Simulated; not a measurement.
# Surface energy of the Ir(100) slab, the mean of its two faces: levels of theory

Subject: the surface energy of the Ir(100) slab, the mean of its two faces. Reaction: 6 Ir (fcc) → cell A.

A: a slab of Ir (fcc, Fm-3m) cut along (100), 6 atoms, square cell of 2.74 Å (7.5 Å²), symmetry P4/nmm, 9.5 Å thick under 16 Å of vacuum, in-plane vectors held at the crystal's; planes from bottom to top: Ir × 6; all atoms within 0.5 Å of the crystal's sites; this is the unreconstructed surface, since the small cell can't hold the quasi-hexagonal reconstruction that clean Ir(100) takes; spin state with PBE: run without spin.

Setting: static, neutral cells (PAW) whose structures rest at the PBE level. The program runs with its default PAW set. Other levels take these structures. The lattices are those relaxed with PBE, so at other levels the solids can be strained, which can shift their values. A dispersion term (D3(BJ), or D4 for r2SCAN) was computed beside these levels and is taken off wherever the name lacks it. The runs are scalar-relativistic, without spin-orbit coupling.

```json
[
 {"Level": "PBE", "value (J/m²)": "2.86"},
 {"Level": "PBE+D3(BJ)", "value (J/m²)": "(withheld)"},
 {"Level": "LDA", "value (J/m²)": "3.45"},
 {"Level": "PBEsol", "value (J/m²)": "(withheld)"},
 {"Level": "RPBE", "value (J/m²)": "2.62"},
 {"Level": "r2SCAN+D4", "value (J/m²)": "3.50"}
]
```

Task: Some entries are withheld; supply them.

Result: 
- PBE+D3(BJ), value (J/m²): 3.78
- PBEsol, value (J/m²): 3.29

The levels span 1.16 J/m², from RPBE (2.62) to PBE+D3(BJ) (3.78).

Rough cost of one single point on cell A, against PBEsol's on the same shared machine and with each level's own mesh and cutoff: r2SCAN about 3 times.
